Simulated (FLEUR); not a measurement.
# Short convergence ladders for CuZn (P4mm, 2 atoms in the cell)

```xyz
2
Lattice="2.9411 0.0000 0.0000 0.0000 2.9411 0.0000 0.0000 0.0000 2.9411" Properties=species:S:1:pos:R:3 pbc="T T T"
Zn     1.4706     1.4706     1.5206
Cu     0.0000     0.0000     0.0000
```

Base method: PBE, all-electron FLAPW (FLEUR), scalar-relativistic valence.

Base settings: Kmax = 3.6 1/bohr; GmaxXC = 12.6 1/bohr; xcFunctional = pbe; jspins = 1; l_soc = F; mode = hist; fermiSmearingEnergy = 0.00367493 Htr; mesh (inpgen div1-3) = 5 5 5; inpgen gamma flag = false; Gmax = 12.6 1/bohr.

Core times come from one kind of shared machine, to one figure; runs under 30 s give none.

**The k-point mesh**

Moved along: kpt_gamma.

The second cell is the first with its lattice scaled by 0.98.

Only quantities that move along the ladder and can be compared are tabulated.

These are the values that this program gave, and no reference: the default basis lacks the next d shell.

```csv
kpt_div,free energy less the last step's (meV/atom),energy of the compressed cell less the first (meV/atom),largest difference of a force vector from the last step's (eV/Å)
4 4 4,-34.15,29.79,0.020
5 5 5,-3.73,34.26,0.002
7 7 7,-6.35,26.89,0.007
9 9 9,6.35,33.06,0.000
11 11 11,-2.51,29.59,0.001
14 14 14,0.00,29.29,0.000
```

Coarsest kpt_div that holds the energy of the compressed cell less the first within 1 meV/atom of the last step, with all finer ones: 11 11 11; the step before is off by 3.8 meV/atom.

Coarsest kpt_div that holds the forces within 0.01 eV/Å of the last step, with all finer ones: 5 5 5; the step before is off by 0.020 eV/Å.

Coarsest kpt_div that holds the free energy within 5 meV/atom: not settled: the last two steps still differ by 2.5 meV/atom, over half the tolerance, so the ladder does not show it.

**The k-point mesh at a smearing width of 0.05 eV**

In this ladder: fermiSmearingEnergy = 0.00183747 Htr. Moved along: kpt_gamma.

Only quantities that move along the ladder and can be compared are tabulated.

These are the values that this program gave, and no reference: the default basis lacks the next d shell.

```tsv
kpt_div	free energy less the last step's (meV/atom)	largest difference of a force vector from the last step's (eV/Å)	core time / last (rough)
4 4 4	-32.44	0.018	–
6 6 6	38.82	0.015	–
8 8 8	-2.67	0.002	0.2
12 12 12	1.27	0.004	0.2
15 15 15	-0.19	0.002	0.4
22 22 22	0.00	0.000	1
```

Coarsest kpt_div that holds the forces within 0.01 eV/Å of the last step, with all finer ones: 8 8 8, at about 0.2 of the last step's time; the step before is off by 0.015 eV/Å.

Coarsest kpt_div that holds the free energy within 0.5 meV/atom of the last step, with all finer ones: 15 15 15, at about 0.4 of the last step's time; the step before is off by 1.3 meV/atom.

**The width of Gaussian smearing**

In this ladder: mode = gauss; kpt_div = 8 8 8; kpt_gamma = true.

Narrow widths need finer meshes than wide ones, so the last steps can hold mesh noise.

Only quantities that move along the ladder and can be compared are tabulated; pressure and forces are left out, as mesh noise rules them at narrow widths.

These are the values that this program gave, and no reference: the default basis lacks the next d shell.

```tsv
fermiSmearingEnergy	total energy (no entropy term) less the last step's (meV/atom)
0.0367493 Htr	55.94
0.0183747 Htr	11.77
0.0110248 Htr	4.55
0.00367493 Htr	0.00
```

Widest fermiSmearingEnergy that holds the total energy (no entropy term) within 5 meV/atom: not settled: the last two steps still differ by 4.5 meV/atom, over half the tolerance, so the ladder does not show it.

On the base run: the starting cell has typed, rounded lattice constants, without a prior relaxation at this level. Its lattice was rescaled by up to half a per cent. One atom was moved a little off its site on purpose. Spin polarisation is off. Values depend on the basis (sphere radii, cutoffs, local orbitals), which need not be converged.

Left out of this page: 2 runs of the series failed or unconverged; 1 run of the series with a known weakness of the program.
